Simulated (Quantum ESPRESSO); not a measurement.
Quantum ESPRESSO 7.5, DFT, PBE, plane waves, PseudoDojo 0.5 standard norm-conserving PBE (local tails restored to the Coulomb form): Au(111) slab of 5 layers, 1x1, atoms displaced (Au5), unrelaxed, 5 atoms. Basis and mesh were picked for this test and aren't claimed converged.

```
Quantity                                                 Value
----------------------------  --------------------------------
cell                          2.88, 2.88, 18.42 Å; 90, 90, 60°
distance to the nearest atom                    2.62 to 2.88 Å
task                                                       scf
k mesh                                                   5×5×1
ecutwfc                                                  76 Ry
ecutrho                                                 304 Ry
occupations                                           smearing
smearing                                                    mv
degauss                                                0.02 Ry
conv_thr                                              5e-09 Ry
tprnfor                                                   true
tstress                                                  false
k-point pools (-nk)                                          8
diagonalization                                david (default)
k-points computed                                           13
bands                                                       58
electrons                                                   95
G-vectors of the density                                 79981
FFT grid                                             32×32×200
```

One run each.

All on 8 ranks. Base settings, kept where nothing else is said: mixing_mode = plain (default), mixing_beta = 0.7 (default), mixing_ndim = 8 (default). The settings tried:
- mixing_mode = TF, mixing_beta = 0.1
- mixing_ndim = 2
- mixing_beta = 0.2
- mixing_mode = TF
- mixing_ndim = 16
- mixing_beta = 0.4
- the base settings
- mixing_mode = TF, mixing_beta = 1
- mixing_mode = local-TF, mixing_beta = 0.2
- mixing_ndim = 4
- mixing_mode = local-TF, mixing_beta = 0.4
- mixing_beta = 0.1
- mixing_beta = 1
- mixing_mode = local-TF, mixing_beta = 0.1
- mixing_mode = TF, mixing_beta = 0.2
- mixing_mode = local-TF
- mixing_mode = TF, mixing_beta = 0.4

Problem. Predict which of these converge in the fewest SCF iterations.

Solution. Fewest SCF iterations, with those close behind: mixing_mode = local-TF (10); mixing_mode = local-TF, mixing_beta = 0.4 (12). Most among those that reach the base run's result: mixing_mode = TF, mixing_beta = 0.1 (46). No count from: mixing_ndim = 2 (unfinished when stopped at the time that we allowed, after 34 SCF iterations). All the others converged.

```csv
setting,SCF iterations,end
mixing_mode = local-TF,10,converged
"mixing_mode = local-TF, mixing_beta = 0.4",12,converged
mixing_beta = 0.2,14,converged
mixing_beta = 0.4,14,converged
"mixing_mode = local-TF, mixing_beta = 0.2",15,converged
mixing_ndim = 16,15,converged
the base settings,16,converged
"mixing_mode = local-TF, mixing_beta = 0.1",17,converged
mixing_beta = 0.1,18,converged
mixing_beta = 1,18,converged
"mixing_mode = TF, mixing_beta = 1",18,converged
mixing_ndim = 4,18,converged
mixing_mode = TF,19,converged
"mixing_mode = TF, mixing_beta = 0.4",25,converged
"mixing_mode = TF, mixing_beta = 0.2",31,converged
"mixing_mode = TF, mixing_beta = 0.1",46,converged
```
